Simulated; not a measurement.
Consider a (001) superlattice of 6 layers of CaS and 6 of ScAs (both in the rock salt type), in-plane lattice that of ScAs; the cell holds Ca6S6Sc6As6.

Calculation: PBE (plane waves to 420 eV, PAW). No spin–orbit coupling. Its k-point mesh 10×10×1, Fermi–Dirac width 0.05 eV.

Task: Predict its period.

Result: 
| Quantity | Result |
|---|---|
| period | 33.92 Å |
| in-plane lattice vector | 3.878 Å |
| strain of bulk CaS held on this lattice, in plane and along the normal | -3.98 %, then +1.63 % |
